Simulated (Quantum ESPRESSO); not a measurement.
A series of runs on Ca4MgB4C2O18H6 (C2/m, 35 atoms in the cell)

```
Ca4MgB4H6(CO9)2
1.0
    8.94319    -4.20089     0.00000
    8.94319     4.20089     0.00000
   -0.92961     0.00000     4.35852
Ca Mg B C O H
4 1 4 2 18 6
Direct
  0.92175   0.38911   0.15480
  0.61089   0.07825   0.84520
  0.07825   0.61089   0.84520
  0.38911   0.92175   0.15480
  0.00000   0.00000   0.00000
  0.76000   0.24000   0.50000
  0.24000   0.76000   0.50000
  0.09480   0.09480   0.61710
  0.90520   0.90520   0.38290
  0.30480   0.30480   0.25150
  0.69520   0.69520   0.74850
  0.09940   0.09940   0.30710
  0.90060   0.90060   0.69290
  0.91243   0.19783   0.72040
  0.80217   0.08757   0.27960
  0.08757   0.80217   0.27960
  0.19783   0.91243   0.72040
  0.70299   0.37999   0.30950
  0.62001   0.29701   0.69050
  0.29701   0.62001   0.69050
  0.37999   0.70299   0.30950
  0.84960   0.58040   0.64870
  0.41960   0.15040   0.35130
  0.15040   0.41960   0.35130
  0.58040   0.84960   0.64870
  0.17430   0.17430   0.82360
  0.82570   0.82570   0.17640
  0.34410   0.34410   0.03980
  0.65590   0.65590   0.96020
  0.65000   0.36000   0.12700
  0.64000   0.35000   0.87300
  0.35000   0.64000   0.87300
  0.36000   0.65000   0.12700
  0.21200   0.21200   0.69800
  0.78800   0.78800   0.30200
```

Base run A: PBEsol, GBRV 1.5 ultrasoft (PBESOL) pseudopotentials (Quantum ESPRESSO 7.5), self-consistent single point.

Its settings: ecutwfc = 40 Ry; ecutrho = 200 Ry; occupations = smearing; smearing = marzari-vanderbilt; degauss = 0.0036749 Ry; K_POINTS = automatic 3 3 4 0 0 0; conv_thr = 1e-10 Ry.

The starting cell comes from a database of published, mostly measured structures (it also holds non-ambient and calculated ones), without a prior relaxation at this level. Its lattice was rescaled by a random factor within 2.5 % of one. In the base run, forces exceed 1 eV/Å.

A dash stands where there is no value to compare (another energy zero or no entropy term, no result, no spin, no clean gap, or a mesh too coarse for one). 

```json
[
 {"run": "A", "change": "base", "pressure (GPa)": "1.83", "largest force (eV/Å)": "3.090", "gap on the mesh (eV)": "5.144", "dispersion energy (eV/atom)": "–"},
 {"run": "B", "change": "vdw_corr: default → grimme-d3; dftd3_version: default → 3; dftd3_threebody: default → false [PBEsol-D3(0)]", "pressure (GPa)": "0.61", "largest force (eV/Å)": "3.096", "gap on the mesh (eV)": "5.144", "dispersion energy (eV/atom)": "-0.082"},
 {"run": "C", "change": "vdw_corr: default → grimme-d3; dftd3_version: default → 4; dftd3_threebody: default → false [PBEsol-D3(BJ)]", "pressure (GPa)": "0.04", "largest force (eV/Å)": "3.090", "gap on the mesh (eV)": "5.144", "dispersion energy (eV/atom)": "-0.104"},
 {"run": "D", "change": "vdw_corr: default → grimme-d3; dftd3_version: default → 4; dftd3_threebody: default → true [PBEsol-D3(BJ) with three-body term]", "pressure (GPa)": "0.33", "largest force (eV/Å)": "3.090", "gap on the mesh (eV)": "5.144", "dispersion energy (eV/atom)": "-0.096"}
]
```

Run B against A: The pressure goes from 1.83 to 0.61 GPa, the largest force hardly changes (3.090 to 3.096 eV/Å) and the gap on the mesh stays at 5.144 eV.

Run D against A: The pressure goes from 1.83 to 0.33 GPa, the largest force stays at 3.090 eV/Å and the gap on the mesh stays at 5.144 eV.

Run C against A: The pressure goes from 1.83 to 0.04 GPa, the largest force stays at 3.090 eV/Å and the gap on the mesh stays at 5.144 eV.

Left out of this page: 1 run of the series held back from this collection.
